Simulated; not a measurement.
# BP: element substitutions

The reference is BP in the zinc blende structure (space group F-43m, No. 216; a = 4.5202 Å).

Each row replaces one element on all its sites; cell and atoms are relaxed.

Levels (PAW): PBEsol (420 eV, no SOC); r2SCAN (500 eV, no spin-orbit coupling).

Pressures by level, all at the geometries relaxed with PBEsol:

```
case     PBEsol      r2SCAN
------  -------  ----------
base    0.0 GPa     1.9 GPa
B → Be  0.0 GPa  (withheld)
P → W   0.0 GPa  (withheld)
P → Te  0.0 GPa  (withheld)
```

What belongs in the blanks?


- B → Be, r2SCAN: 2.0 GPa
- P → W, r2SCAN: 3.0 GPa
- P → Te, r2SCAN: 2.3 GPa

Single points use the geometry relaxed with PBEsol. Their cutoffs differ, which shifts pressures a little. No phonon test of stability was made. As relaxed here, BeP, WB and BTe are hypothetical phases, not in the database extracts checked. The final runs are not spin-polarised. An odd electron count without spin: BeP, WB and BTe. WB has a high density of states at the Fermi level and may be magnetic at this level.
